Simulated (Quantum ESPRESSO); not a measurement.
Worked example: self-consistent single point of GaN (P6_3mc, 8 atoms in the cell) in Quantum ESPRESSO.

Computed with Wu-Cohen GGA, PseudoDojo standard norm-conserving (PBE) pseudopotentials (plane waves; Quantum ESPRESSO 7.5).

```xyz
8
Lattice="3.2466 0.0000 0.0000 -1.6233 2.8117 0.0000 0.0000 0.0000 10.6287" Properties=species:S:1:pos:R:3 pbc="T T T"
Ga     0.0000     0.0000     0.0000
Ga     0.0000     0.0000     5.3143
Ga     1.6233     0.9372     7.9734
Ga     0.0000     1.8745     2.6591
N      0.0000     0.0000     8.6322
N      0.0000     0.0000     3.3178
N      1.6233     0.9372     5.9870
N      0.0000     1.8745     0.6727
```

Reference input (self-consistent single point, DFT, PBEsol, plane waves, PseudoDojo standard norm-conserving (PBESOL) pseudopotentials): ecutwfc = 85 Ry; occupations = smearing; smearing = cold; degauss = 0.0073499 Ry; potentials = {Ga: Ga.upf, N: N.upf}; K_POINTS = automatic 6 6 2 0 0 0; conv_thr = 1e-10 Ry. This run's input differs from it in these lines:

```diff
@@ -16,2 +16,3 @@
    degauss = 0.0073499
+   input_dft = 'wc'
 /
```

Its files differ too (potentials: PseudoDojo standard norm-conserving (PBE)).

Log, with long lists cut:

```
     Self-consistent Calculation

     iteration #  1     ecut=    85.00 Ry     beta= 0.70

     total energy              =    -693.16793151 Ry
     estimated scf accuracy    <       1.86369580 Ry

     iteration #  2     ecut=    85.00 Ry     beta= 0.70

     total energy              =    -693.71259715 Ry
     estimated scf accuracy    <       1.97824276 Ry

     iteration #  3     ecut=    85.00 Ry     beta= 0.70

     negative rho (up, down):  3.882E-07 0.000E+00

     total energy              =    -694.03784974 Ry
     estimated scf accuracy    <       0.01744207 Ry

   [... 9 blocks of this kind left out ...]

     iteration # 13     ecut=    85.00 Ry     beta= 0.70

     total energy              =    -694.05299091 Ry
     estimated scf accuracy    <          1.2E-10 Ry

     iteration # 14     ecut=    85.00 Ry     beta= 0.70
     End of self-consistent calculation

     the Fermi energy is    10.1143 ev

!    total energy              =    -694.05299091 Ry
     estimated scf accuracy    <          7.8E-12 Ry
     smearing contrib. (-TS)   =       0.00000000 Ry
     internal energy E=F+TS    =    -694.05299091 Ry

     convergence has been achieved in  14 iterations

     Forces acting on atoms (cartesian axes, Ry/au):

     atom    1 type  1   force =     0.00000000    0.00000000    0.00367512
     atom    2 type  1   force =     0.00000000    0.00000000    0.00367512
     atom    3 type  1   force =    -0.00000000   -0.00000000   -0.00064952
     atom    4 type  1   force =     0.00000000   -0.00000000   -0.00064952
     atom    5 type  2   force =     0.00000000    0.00000000    0.00377205
   [... lines left out ...]

     Total force =     0.012195     Total SCF correction =     0.000006

          total   stress  (Ry/bohr**3)                   (kbar)     P=      -95.96
  -0.00063595   0.00000000   0.00000000          -93.55        0.00        0.00
   0.00000000  -0.00063595   0.00000000            0.00      -93.55        0.00
   0.00000000   0.00000000  -0.00068515            0.00        0.00     -100.79

   JOB DONE.
```

The run converged in 14 iterations. Against the reference run the pressure goes from -10.38 to -9.60 GPa, the largest force stays at 0.175 eV/Å and the gap on the mesh goes from 1.387 to 1.319 eV.

The starting cell was generated: these elements placed on a structure prototype, without a prior relaxation; it need not be a known phase or ordering of this composition. Its lattice was rescaled by a random factor within 2.5 % of one. With a pressure of about -10 GPa the cell is away from its equilibrium volume at this level.

Cost on one core of a shared machine: roughly 2 min.
